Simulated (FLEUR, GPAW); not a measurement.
A FLEUR input for a self-consistent single point of YCuO₂ (R-3m, 4 atoms in the cell) (DFT, LDA (Perdew-Zunger), all-electron FLAPW (FLEUR), scalar-relativistic valence):

Input of the input generator:

```
YCuO2 crystal
&input film=f /
3.2692703498 1.8875146188 10.5055127804
-3.2692703498 1.8875146188 10.5055127804
-0.0000000000 -3.7750277307 10.5055130511
1.0
1.0 1.0 1.0

4
39 0.5000000000 0.5000000000 0.5000000000
29 0.0000000000 0.0000000000 0.0000000000
8 0.1064390000 0.1064390000 0.1064390000
8 0.8935610000 0.8935610000 0.8935610000

&comp jspins=1 /
&exco xctyp='pz' /
&kpt div1=6 div2=6 div3=6 gamma=t /
&end /
```

```xml
<?xml version="1.0" encoding="UTF-8" standalone="no"?>
<fleurInput fleurInputVersion="0.39">
   <comment>
      YCuO2 crystal                                                                                       
   </comment>
   <calculationSetup>
      <cutoffs Kmax="4.7" Gmax="18.8" GmaxXC="18.8" numbands="0"/>
      <scfLoop itmax="60" minDistance="0.00001" maxIterBroyd="99" imix="Anderson" alpha="0.05" precondParam="0.0" spinf="2.0"/>
      <coreElectrons ctail="T" frcor="F" kcrel="0" coretail_lmax="0"/>
      <xcFunctional name="pz" relativisticCorrections="F"/>
      <magnetism jspins="1"/>
      <soc l_soc="F" theta="0.0" phi="0.0" spav="F"/>
      <expertModes spex="0" secvar="F"/>
      <geometryOptimization l_f="T" forcealpha="1.0" forcemix="BFGS" epsdisp="0.00001" epsforce="0.00001"/>
      <ldaU l_linMix="F" mixParam="0.05" spinf="1.0"/>
   </calculationSetup>
   <cell>
      <bzIntegration valenceElectrons="34.0" mode="hist" fermiSmearingEnergy="0.0001">
         <kPointListSelection listName="default-1"/>
         <!-- k-points included here -->
         <xi:include xmlns:xi="http://www.w3.org/2001/XInclude" href="kpts.xml"> </xi:include>
      </bzIntegration>
      <!-- symmetry operations included here -->
      <xi:include xmlns:xi="http://www.w3.org/2001/XInclude" href="sym.xml"> </xi:include>
      <bulkLattice scale="1.0">
         <bravaisMatrix>
            <row-1>    3.2692703498000002     1.8875146188000000    10.5055127804000001</row-1>
            <row-2>   -3.2692703498000002     1.8875146188000000    10.5055127804000001</row-2>
            <row-3>    0.0000000000000000    -3.7750277307000002    10.5055130510999994</row-3>
         </bravaisMatrix>
      </bulkLattice>
   </cell>
   <atomSpecies>
      <species name="Yttrium (Y)" element="Y" atomicNumber="39">
         <mtSphere radius="2.68" gridPoints="925" logIncrement="0.014"/>
         <atomicCutoffs lmax="10" lnonsphr="8"/>
         <electronConfig flipSpins="F">
            <coreConfig>(1s1/2) (2s1/2) (2p1/2) (2p3/2) (3s1/2) (3p1/2) (3p3/2) (3d3/2) (3d5/2)</coreConfig>
            <valenceConfig>(4s1/2) (4p1/2) (4p3/2) (5s1/2) (4d3/2) (4d5/2)</valenceConfig>
            <stateOccupation state="(4d3/2)" spinUp="0.2" spinDown="0.2"/>
            <stateOccupation state="(4d5/2)" spinUp="0.3" spinDown="0.3"/>
         </electronConfig>
         <energyParameters s="5" p="5" d="4" f="4"/>
         <lo type="SCLO" l="0" n="4" eDeriv="0"/>
         <lo type="SCLO" l="1" n="4" eDeriv="0"/>
      </species>
      <species name="Copper (Cu)" element="Cu" atomicNumber="29">
         <mtSphere radius="2.04" gridPoints="705" logIncrement="0.017"/>
         <atomicCutoffs lmax="8" lnonsphr="6"/>
         <electronConfig flipSpins="F">
            <coreConfig>(1s1/2) (2s1/2) (2p1/2) (2p3/2) (3s1/2) (3p1/2) (3p3/2)</coreConfig>
            <valenceConfig>(4s1/2) (3d3/2) (3d5/2)</valenceConfig>
            <stateOccupation state="(4s1/2)" spinUp="0.5" spinDown="0.5"/>
         </electronConfig>
         <energyParameters s="4" p="4" d="3" f="4"/>
         <lo type="HELO" l="2" n="4" eDeriv="0"/>
      </species>
      <species name="Oxygen (O)" element="O" atomicNumber="8">
         <mtSphere radius="1.16" gridPoints="401" logIncrement="0.026"/>
         <atomicCutoffs lmax="6" lnonsphr="4"/>
         <electronConfig flipSpins="F">
            <coreConfig>(1s1/2)</coreConfig>
            <valenceConfig>(2s1/2) (2p1/2) (2p3/2)</valenceConfig>
            <stateOccupation state="(2p1/2)" spinUp="0.6666666666667" spinDown="0.6666666666667"/>
            <stateOccupation state="(2p3/2)" spinUp="1.3333333333333" spinDown="1.3333333333333"/>
         </electronConfig>
         <energyParameters s="2" p="2" d="3" f="4"/>
      </species>
   </atomSpecies>
   <atomGroups>
      <atomGroup species="Yttrium (Y)">
         <relPos label="                   1">1.000/2.000 1.000/2.000 1.000/2.000</relPos>
         <force calculate="T" relaxXYZ="TTT"/>
      </atomGroup>
      <atomGroup species="Copper (Cu)">
         <relPos label="                   2">.0000000000 .0000000000 .0000000000</relPos>
         <force calculate="T" relaxXYZ="TTT"/>
      </atomGroup>
      <atomGroup species="Oxygen (O)">
         <relPos label="                   3">.1064390000 .1064390000 .1064390000</relPos>
         <relPos label="                   4">-.1064390000 -.1064390000 -.1064390000</relPos>
         <force calculate="T" relaxXYZ="TTT"/>
      </atomGroup>
   </atomGroups>
   <output dos="F" band="F" slice="F">
      <checks vchk="F" cdinf="F"/>
      <bandDOS minEnergy="-.5*Htr" maxEnergy="0.5*Htr" sigma="0.015" storeEVData="T"/>
      <vacuumDOS vacdos="F" integ="F" star="F" nstars="0" locx1="0.0" locy1="0.0" locx2="0.0" locy2="0.0" nstm="0" tworkf="0.0"/>
      <unfoldingBand unfoldBand="F" supercellX="1" supercellY="1" supercellZ="1"/>
      <plotting iplot="0" polar="F">
         <plot TwoD="T" vec1="  1.0  0.0  0.0" vec2="  0.0  1.0  0.0" vec3="  0.0  0.0  1.0" zero="  0.0  0.0  0.0" file="plot"/>
      </plotting>
      <chargeDensitySlicing numkpt="0" minEigenval="0.0" maxEigenval="0.0" nnne="0" pallst="F"/>
      <specialOutput eonly="F"/>
      <magneticCircularDichroism mcd="F" energyLo="-10.0" energyUp="0.0"/>
   </output>
  <!-- We include the file relax.xml here to enable relaxations (see documentation) -->
  <xi:include xmlns:xi="http://www.w3.org/2001/XInclude" href="relax.xml"> <xi:fallback/> </xi:include>
</fleurInput>
```

**Question.** Translate this input to GPAW.

**Answer.** This is the input that was run; spellings and numerical settings could be chosen otherwise.

```python
from ase import Atoms
from ase.units import GPa
from gpaw import GPAW, PW

atoms = Atoms(['Y', 'Cu', 'O', 'O'],
              cell=[[1.730023, 0.998830, 5.559278],
                    [-1.730023, 0.998830, 5.559278],
                    [0.000000, -1.997659, 5.559278]],
              positions=[[0.000000, 0.000000, 8.338917],
                         [0.000000, 0.000000, 0.000000],
                         [-0.000000, 0.000000, 1.775172],
                         [0.000000, 0.000001, 14.902662]],
              pbc=True)

calc = GPAW(mode=PW(950),
            xc='LDA',
            kpts={'size': (6, 6, 6), 'gamma': True},
            occupations={'name': 'fixed-uniform'},
            nbands=-4,
            convergence={'forces': 0.001, 'bands': -2},
            symmetry={'symmorphic': False, 'tolerance': 0.0005},
            maxiter=120,
            txt='-')

atoms.calc = calc

energy = atoms.get_potential_energy()
print('Energy (eV):', round(energy, 6))
forces = atoms.get_forces()
print('Forces (eV/Ang):')
print(forces.round(5))
stress = atoms.get_stress()
print('Stress (GPa, Voigt):', (stress / GPa).round(4))
```

Basis, cutoffs, solver keys and any potentials are the target program's own. This input uses DFT LDA (Perdew-Wang 92), plane waves, GPAW PAW datasets LDA (gpaw-data 1.0.1). LDA parametrisations can differ slightly between programs.

The starting cell comes from a database of computed structures (which also holds hypothetical and non-ambient phases and stackings), without a prior relaxation at this level. For this run, on top of that: lattice scaled by 0.98.
